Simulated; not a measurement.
Consider this model of alpha quartz, O on a Si site. The frame is taken from a snapshot of dynamics held at 350 K (mean kinetic temperature of the stretch 349 K), run with the CHGNet potential and a short-range wall. The name is that of the starting crystal, which the dynamics can distort; the cell is held at a set size, which can lie a per cent or two off the relaxed lattice, and any defect was built in by hand and is neutral. The stretch lasted under a few ps.

```xyz
72
Lattice="10.0394 0.0000 0.0000 0.0000 8.6944 0.0000 0.0000 0.0000 11.0159" Properties=species:S:1:pos:R:3 pbc="T T T"
Si     3.8555     2.2308     1.6746
Si     1.3610     2.3544    10.9076
Si     2.5026     0.0590     3.5492
O      0.3397     1.8064     1.1328
O      0.9740     3.6686     4.6213
O      3.2481     0.9167     2.4299
O      2.8559     2.6071     0.5168
O      1.6743     1.0665     4.5581
O      3.9588     3.2795     2.9115
Si     1.2983     6.4397     1.8667
Si     3.8254     6.6098     0.0287
Si     4.9995     4.2019     3.6563
O      2.7037     5.9956     1.1302
O      3.4420     7.8367     4.5709
O      0.7979     5.0348     2.4568
O      0.2907     6.6841     0.6545
O      4.0128     5.1591     4.5590
O      1.4269     7.7710     2.8287
Si     3.6626     2.0431     7.4656
Si     1.2776     2.3105     5.4940
Si     2.4378     8.6119     9.1936
O      9.9633     1.8975     6.2911
O      0.7652     3.8236    10.4107
O      3.3256     0.5604     8.0375
O      2.3548     2.6603     6.6802
O      1.5695     1.2907     9.7151
O      3.9941     3.2196     8.4972
Si     1.3863     6.3419     7.4796
Si     3.8739     6.5510     5.4200
Si     4.9365     4.3457     9.1605
O      2.7448     6.3142     6.5911
O      3.3623     8.0443    10.4104
O      0.9977     4.9241     8.1584
O      0.3290     6.8136     6.2206
O      3.9349     5.4940     9.8380
O      1.4401     7.4390     8.5869
Si     8.9298     2.1216     1.7931
Si     6.3464     2.3589     0.0456
Si     7.4862     8.6281     3.7241
O      5.3130     1.7389     1.0995
O      5.9331     3.4437     4.7155
O      8.2039     0.8121     2.4850
O      7.8860     2.6467     0.6251
O      6.4616     0.7498     4.7071
O      8.9654     3.3138     2.9875
Si     6.3261     6.3656     1.8768
Si     8.8516     6.5968     0.0433
Si     9.9747     4.3776     3.6799
O      7.7157     6.2227     1.0680
O      8.6107     7.9096     4.6430
O      5.8851     4.9784     2.5506
O      5.2329     6.7755     0.8149
O      8.9699     5.4310     4.4609
O      6.4500     7.5885     2.9634
Si     8.7494     2.1193     7.3767
Si     6.1782     2.0805     5.5862
O      7.2869     0.0011     9.3538
O      4.8406     1.8271     6.4421
O      5.9011     3.7265    10.2686
O      8.6395     0.5791     8.0006
O      7.4571     2.2815     6.5107
O      6.0909     1.4878     9.6402
O      8.9120     3.3417     8.4518
Si     6.3381     6.4789     7.3767
Si     8.9472     6.5707     5.5557
Si     9.9091     4.4133     9.1712
O      7.8090     6.3360     6.7706
O      8.7555     8.2864    10.4980
O      5.8665     5.0327     7.9726
O      5.2537     6.8520     6.2313
O      8.8729     5.6244     9.6847
O      5.9652     7.5932     8.6190
```

These are PBE, scalar-relativistic without spin-orbit coupling (plane waves to 420 eV, PAW) values and carry that method's errors. Sampling: a 2×2×2 Γ-centred mesh; Fermi-Dirac width 0.01 eV; collinear spin, started from moments on atoms next to the defect (it ended at a net 0.0 μB, with up and down spin density that cancel, 1.3 μB in absolute sum, so it is not a closed shell; no other start was tried, so the spin state can be metastable).

**Question.** What static pressure (without the ions' kinetic part) does the frame have on this sampling and cutoff?

**Answer.** -0.27 GPa

**Question.** Which atoms bear the largest forces, and how large is the r.m.s. force component?

**Answer.** Si28 (4.06 eV/Å along [-0.07, -0.12, -0.99]), Si47 (3.94 eV/Å along [0.11, 0.54, -0.83]), O36 (3.37 eV/Å along [0.21, 0.72, 0.66]), Si65 (2.75 eV/Å along [-0.50, 0.78, 0.39]), Si38 (2.60 eV/Å along [0.71, 0.04, -0.70]), Si1 (2.46 eV/Å along [0.11, -0.67, 0.73]), O53 (2.34 eV/Å along [0.24, -0.86, -0.45]), O62 (2.30 eV/Å along [0.80, -0.60, 0.09]). The r.m.s. component is 0.97 eV/Å.
